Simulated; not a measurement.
Given:

```xyz
6
Lattice="4.3831 0.0000 0.0000 0.0000 4.3831 0.0000 0.0000 0.0000 6.4275" Properties=species:S:1:pos:R:3 pbc="T T T"
Hf     0.0000     0.0000     0.0000
Hf     2.1916     2.1916     3.2138
S      0.0000     2.1916     1.2710
S      0.0000     2.1916     4.4847
S      2.1916     0.0000     1.9428
S      2.1916     0.0000     5.1566
```

No spin polarisation.

Method: PBE, no SOC. Settings: 8×8×5 k-points, 0.05 eV Fermi–Dirac smearing.

Task: What is the computed band gap?

Result: 0.69 eV.

Task: Estimate the space group.

Result: P4_2/nmc (No. 137).

Task: Estimate the gap character.

Result: Indirect, Z → Γ.

Task: Estimate the electron mass.

Result: 0.88 mₑ along c, 0.38 mₑ across (at Γ).

With Hf present, leaving out spin-orbit coupling can change the band edges. Masses are band curvatures over ±0.01 Å⁻¹ around the edge. Stability against distortions was not tested. The cell was made from HfO2 by this change: O → S; the result is a hypothetical phase, not in the database extracts checked.
